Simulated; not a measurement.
Structures of equal composition on the (0001) surface of 4H silicon carbide (Si plane on top): (√3x√3)R30° Pb adatom at H3; (√3x√3)R30° Pb adatom at T4. The slabs share one bottom face, and each structure is named by its start. These are constructed structures in small cells; real faces may alloy, dewet or reconstruct in larger ones, and not all known structures of the face are among them. Slabs of about 10 Å with all that they carry, Fermi-Dirac smearing of 0.025 eV. Bottom of the slabs: H caps. Relaxed from the named starts with such symmetry as they have, on meshes of like density; energies extrapolated to zero smearing; no spin-orbit coupling, no U. Spin-polarised runs, if any, are marked in brackets, and their order is one that fits the cell; the others ran without spin. Where a second, spin-polarised start was run, the lower counts.

Host crystal: 4H silicon carbide, with a band gap (PBE, scalar-relativistic without spin-orbit coupling).

Level of theory: PBE (plane waves to 420 eV, PAW).

Question: Put the candidates in order of energy per 1x1 cell, lowest first, for PBE.

Answer: (√3x√3)R30° Pb adatom at T4 (0.000 eV [spin, 1.0 μB a cell], a narrow gap of 0.08 eV by band count), (√3x√3)R30° Pb adatom at H3 (0.095 eV [spin, 1.0 μB a cell], a narrow gap of 0.08 eV by band count)
